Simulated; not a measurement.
Worked example: self-consistent single point of the (001) slab of Sb (cut from a parent of space group no. 166; 6 atoms in the cell) in the unnamed code.

Method of the run: PBEsol, PAW files made with PBE (plane waves; the unnamed code).

```xyz
6
Lattice="4.3316 0.0000 0.0000 -2.1658 3.7512 0.0000 0.0000 0.0000 23.8124" Properties=species:S:1:pos:R:3 pbc="T T T"
Sb     0.0000     0.0000     7.0000
Sb     2.1658     1.2504    16.8124
Sb     2.1658     1.2504    10.7755
Sb     0.0000     2.5008     9.2615
Sb     0.0000     2.5008    14.5509
Sb     0.0000     0.0000    13.0370
```

Reference input (self-consistent single point, DFT, PBEsol, plane waves, PAW files made with PBE): basis.ecutwfc = 420 eV; kpoints.mp_grid.grid = 8 8 1; hamiltonian.xc = pbesol; hamiltonian.pseudopotentials = {kind: paw} (the program's default PAW files); scf.occupations.method = fermi_dirac; scf.occupations.width = 0.1 eV. This run's input differs from it in these lines:

Unnamed-code input:
```diff
@@ -16,3 +16,3 @@
   mp_grid:
-    grid: [8, 8, 1]
+    grid: [9, 9, 1]
 hamiltonian:
```

Output (repeated stretches shortened):

```
SCF iter   1: F=—  HF=-38445.865129 eV  |F-HF|=—  |Δ(HF+E_count)|=         —  Δρ=8.65e-3  dr2=4.55e-1  ethr=4.56e-4  ⟨swp⟩=1.0  Hψ=3603  notcnv=0
all-band conjugate gradients solve this SCF's bands
preconditioner: auto → LDOS
   [... lines left out ...]
SCF iter   5: F=—  HF=-38445.809567 eV  |F-HF|=—  |Δ(HF+E_count)|=   6.97e-6  Δρ=4.25e-5  dr2=2.56e-5  ethr=4.17e-7  ⟨swp⟩=2.8  Hψ=1214  notcnv=0
SCF iter   6: F=—  HF=-38445.809677 eV  |F-HF|=—  |Δ(HF+E_count)|=   1.10e-4  Δρ=2.15e-5  dr2=1.93e-6  ethr=2.04e-8  ⟨swp⟩=2.3  Hψ=1236  notcnv=0
SCF iter   7: F=—  HF=-38445.809677 eV  |F-HF|=—  |Δ(HF+E_count)|=   1.37e-7  Δρ=4.67e-6  dr2=1.46e-7  ethr=1.54e-9  ⟨swp⟩=2.0  Hψ=1211  notcnv=0
SCF iter   8: F=-38445.809677 eV  HF=-38445.809677 eV  |F-HF|=1.65e-8  |Δ(HF+E_count)|=   3.68e-8  Δρ=1.15e-6  dr2=8.98e-9  ethr=7.99e-11  ⟨swp⟩=7.9  Hψ=2470  notcnv=0
SCF 1 converged in 8 iterations: F = -38445.809677 eV  dr2 = 8.98e-9
Free energy (F): -38445.809677 eV
Internal energy: -38445.609940 eV  (E = F + TS)
E sigma→0 (E₀):  -38445.709809 eV
Entropy (-TS):   -0.199737 eV (-33.290 meV/atom)
Fermi energy:    2.066597 eV
--- Forces (eV/Å), atoms counted from 1 ---
  atom   1  Sb     0.00000000     0.00000000     1.07167567
  atom   2  Sb    -0.00000000    -0.00000000    -1.07167567
  atom   3  Sb     0.00000000    -0.00000000     1.10463138
  atom   4  Sb    -0.00000000     0.00000000    -1.57848504
  atom   5  Sb     0.00000000    -0.00000000     1.57848504
  atom   6  Sb    -0.00000000     0.00000000    -1.10463138
--- Stress (GPa, compression-positive) ---
       -2.618396       0.000000      -0.000000
        0.000000      -2.618396       0.000000
       -0.000000       0.000000      -1.931587
  P = ⅓ Tr σ = -2.3895 GPa (-23.895 kbar)
  The stress holds the Pulay correction. Without it, at fixed plane waves, as pw.x and ABINIT print it: P = -2.3967 GPa
```

The run converged in 8 iterations. Against the reference run the free energy rises by 2.6 meV/atom and the largest force goes from 1.549 to 1.578 eV/Å.

The starting cell has typed, rounded lattice constants, without a prior relaxation at this level. The slab is cut from that crystal, and its faces are unrelaxed. The cut runs through the bilayers of Sb, breaking their short bonds, and not through the wider gaps between them where the crystal cleaves, so each face ends in half a bilayer. Its lattice was rescaled by up to half a per cent. Spin-orbit coupling is off. Forces in this geometry exceed 1 eV/Å.
